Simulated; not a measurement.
How far PBE and PBEsol part for PtS, Pt → Hg

Take PtS (space group P4_2/mmc, No. 131; a = 3.531 Å, c = 6.112 Å) as the base.

(Cell as relaxed with PBE.)

Levels (PAW): PBE (420 eV, no spin-orbit coupling); PBEsol (420 eV, scalar-relativistic without spin-orbit coupling).

Each level relaxes its own structure.

```csv
base,PBE,PBEsol
volume per atom,19.06 Å³,18.32 Å³
lattice parameter a,3.531 Å,3.475 Å
band gap,0.42 eV,0.52 eV
```

Modification: every Pt is replaced by Hg; the structure is relaxed again.

```tsv
quantity	PBE	PBEsol
volume per atom	27.83 Å³	___
c/a ratio	1.777	___
band gap	zero	___
```

Q: What does PBEsol give?

A: 
- volume per atom, PBEsol: 25.99 Å³
- c/a ratio, PBEsol: 1.802
- band gap, PBEsol: zero

PBE's volume per atom lies 1.847 Å³ above PBEsol's (7.1 %); PBE's c/a ratio lies 0.025 below PBEsol's; the two agree on the band gap. Neither level is exact; PBEsol is the comparison here, not a measurement.

With Pt present, leaving out spin-orbit coupling can change the band edges. Whether these cells are dynamically stable was not tested. As relaxed here, HgS is a hypothetical phase, not in the database extracts checked. The final runs are not spin-polarised. The zero or small gap of HgS can change with the level of theory.
